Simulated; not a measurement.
Response to strain in Sn

Start from Sn in the diamond structure (space group Fd-3m, No. 227; relaxed with 0.1 eV smearing).

```yaml
crystal:
  lattice:
    - [0.00000, 3.32808, 3.32808]
    - [3.32808, 0.00000, 3.32808]
    - [3.32808, 3.32808, 0.00000]
  atoms:
    - { symbol: Sn, position: [0.00000, 0.00000, 0.00000] }
    - { symbol: Sn, position: [0.25000, 0.25000, 0.25000] }
```

Cartesian axes are those of the cell as printed.

Strains are applied to the cell and any free atomic positions relax; under biaxial strain the out-of-plane vector relaxes too.

Calculations: PBE, PAW, 420 eV (without spin-orbit coupling).

Candidates:
(a) biaxial strain +1.67 %, plane normal [111], relaxed out of plane
(b) biaxial strain +0.42 %, plane normal [111], relaxed out of plane
(c) biaxial strain −2.50 %, plane normal [111], relaxed out of plane
(d) biaxial strain −1.67 %, plane normal [111], relaxed out of plane
(e) biaxial strain −0.42 %, plane normal [111], relaxed out of plane

Notes on the quantities. in-plane stress: mean in-plane stress (compression positive).

### Question
Order them by in-plane stress, highest first.

### Answer
(c) biaxial strain −2.50 %, plane normal [111], relaxed out of plane (+2.1 GPa), (d) biaxial strain −1.67 %, plane normal [111], relaxed out of plane (+1.4 GPa), (e) biaxial strain −0.42 %, plane normal [111], relaxed out of plane (+0.3 GPa), (b) biaxial strain +0.42 %, plane normal [111], relaxed out of plane (-0.3 GPa), (a) biaxial strain +1.67 %, plane normal [111], relaxed out of plane (-1.2 GPa)

Whether these cells are dynamically stable was not tested.
